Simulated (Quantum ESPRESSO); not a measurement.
Sensitivity of a calculation on TiO2 (Pbcn, 12 atoms in the cell) to its settings

```
CELL_PARAMETERS angstrom
      4.52944     0.00000     0.00000
      0.00000     5.50030     0.00000
      0.00000     0.00000     4.89202
ATOMIC_POSITIONS crystal
  Ti 0.50000 0.67299 0.75000
  Ti 0.50000 0.32701 0.25000
  Ti 0.00000 0.82701 0.25000
  Ti 0.00000 0.17299 0.75000
  O  0.72855 0.61828 0.08135
  O  0.27145 0.38172 0.91865
  O  0.77145 0.88172 0.58135
  O  0.22855 0.11828 0.41865
  O  0.22855 0.88172 0.91865
  O  0.77145 0.11828 0.08135
  O  0.27145 0.61828 0.41865
  O  0.72855 0.38172 0.58135
```

Base run A: Quantum ESPRESSO with PBEsol, PseudoDojo standard norm-conserving (PBESOL) pseudopotentials, self-consistent single point.

Its settings: ecutwfc = 85 Ry; occupations = smearing; smearing = gaussian; degauss = 0.000734986 Ry; potentials = {Ti: Ti.upf, O: O.upf}; K_POINTS = automatic 4 4 4 1 1 1; conv_thr = 1e-11 Ry.

The starting cell comes from a database of computed structures (which also holds hypothetical and non-ambient phases and stackings), without a prior relaxation at this level. Its lattice was rescaled by a random factor within 2.5 % of one. The shifted mesh does not hold Γ, so a gap read on it misses any band edge there.

ΔF is the free energy per atom less that of run A. A dash stands where there is no value to compare (another energy zero or no entropy term, no result, no spin, no clean gap, or a mesh too coarse for one). Absolute energies have different zeros for different potentials, functionals, Hubbard and dispersion terms and are not compared across them.

Runs C sample the zone with one or two k-points, far too few for so small a cell.

Runs A and F both took 26 SCF iterations; run E took 48.

Run A gave: pressure (GPa) -1.15; largest force (eV/Å) 0.061; gap on the mesh (eV) 2.888; k-points 8.

Runs:
- B: ecutwfc: 85 Ry → 51 Ry
- C: K_POINTS: automatic 4 4 4 1 1 1 → automatic 1 1 1 1 1 1
- D: vdw_corr: default → grimme-d3; dftd3_version: default → 4; dftd3_threebody: default → false [PBEsol-D3(BJ)]
- E: mixing_beta: default → 0.05
- F: use_all_frac: default → true

What does run B change against A?

The free energy rises by 487 meV/atom, the pressure goes from -1.15 to -42.24 GPa, the largest force goes from 0.061 to 0.242 eV/Å and the gap on the mesh goes from 2.888 to 2.979 eV.

What does run D change against A?

The pressure goes from -1.15 to -4.65 GPa, the largest force goes from 0.061 to 0.055 eV/Å and the gap on the mesh stays at 2.888 eV.

```
run  ΔF (meV/atom)  pressure (GPa)  largest force (eV/Å)  gap on the mesh (eV)  k-points
---  -------------  --------------  --------------------  --------------------  --------
A             0.00           -1.15                 0.061                 2.888         8
B            487.1          -42.24                 0.242                 2.979         8
C              7.8           -1.22                 1.220                     –         1
D                –           -4.65                 0.055                 2.888         8
E             0.00           -1.15                 0.061                 2.888         8
F             0.00           -1.15                 0.061                 2.888         8
```
